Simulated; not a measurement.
Starting structure for Nb on a Si site (surface) in a cell of 60 Å² of the (100) surface of silicon (2x1 dimers with OH on every atom; a constructed slab, bottom: dihydride, held).

```
CELL_PARAMETERS angstrom
      7.73575     0.00000     0.00000
      0.00000     7.73575     0.00000
      0.00000     0.00000    32.00000
ATOMIC_POSITIONS crystal
  Si 0.25000 0.00000 0.33241
  Si 0.25000 0.50000 0.33241
  Si 0.75000 0.00000 0.33241
  Si 0.75000 0.50000 0.33241
  Si 0.25000 0.25000 0.37515
  Si 0.25000 0.75000 0.37515
  Si 0.75000 0.25000 0.37515
  Si 0.75000 0.75000 0.37515
  Si 0.99820 0.25000 0.41774
  Si 0.99820 0.75000 0.41774
  Si 0.50181 0.25000 0.41772
  Si 0.50181 0.75000 0.41772
  Si 0.99580 0.00000 0.46039
  Si 0.99580 0.50000 0.46039
  Si 0.50428 0.00000 0.46036
  Si 0.50428 0.50000 0.46036
  Si 0.25014 0.00000 0.50063
  Si 0.25014 0.50000 0.50063
  Si 0.74996 0.00000 0.50535
  Si 0.74996 0.50000 0.50535
  Si 0.24984 0.25000 0.54235
  Si 0.24984 0.75000 0.54235
  Si 0.74979 0.25000 0.54900
  Si 0.74979 0.75000 0.54900
  Si 0.01064 0.25000 0.58859
  Si 0.01064 0.75000 0.58859
  Si 0.48898 0.25000 0.58870
  Si 0.48898 0.75000 0.58870
  Nb 0.09166 0.00000 0.62663
  Si 0.09166 0.50000 0.62663
  Si 0.40491 0.00000 0.62655
  Si 0.40491 0.50000 0.62655
  H  0.39698 0.00000 0.30280
  H  0.39698 0.50000 0.30280
  H  0.10302 0.00000 0.30280
  H  0.10302 0.50000 0.30280
  H  0.89698 0.00000 0.30280
  H  0.89698 0.50000 0.30280
  H  0.60302 0.00000 0.30280
  H  0.60302 0.50000 0.30280
  O  0.01843 0.00000 0.67617
  O  0.01843 0.50000 0.67617
  H  0.10991 0.00000 0.69695
  H  0.10991 0.50000 0.69695
  O  0.45274 0.00000 0.67790
  O  0.45274 0.50000 0.67790
  H  0.57417 0.00000 0.68547
  H  0.57417 0.50000 0.68547
```

All values below come from PBE (plane waves to 420 eV, PAW).

Slab: 48 atoms, 12.6 Å thick at the start with caps and adatoms (thin: gaps and levels are the slab's own); k 3x3x1, smearing 0.01 eV, dipole-corrected; 8 atoms held, the rest relaxed; held to the start's symmetry, so lower structures may exist; spin-polarised, no spin-orbit, no U. Held atoms (counted from 1): 33, 34, 35, 36, 37, 38, 39, 40.

Task: Which atoms move most when this structure relaxes, how far, and what energy is gained?

Result: the energy falls by 1.73 eV. The run ends with a moment of 1.0 μB a cell. Moves over a fifth of the largest (Å, atoms counted from 1):

```csv
atom,Δx,Δy,Δz
H43,-1.00,0.00,0.40
H47,0.90,0.00,-0.38
O45,0.86,0.00,-0.07
O41,-0.49,0.00,0.12
Si31,0.33,0.00,0.16
Nb29,0.11,0.00,0.21
H44,0.20,0.00,-0.12
```

Path of the relaxation:

```csv
step,E − E_final (eV),largest force component (eV/Å)
1,1.729,7.686
3,0.223,0.538
4,0.142,0.414
6,0.038,0.410
7,0.016,0.214
9,0.002,0.351
10,0.000,0.035
12,0.000,0.011
```
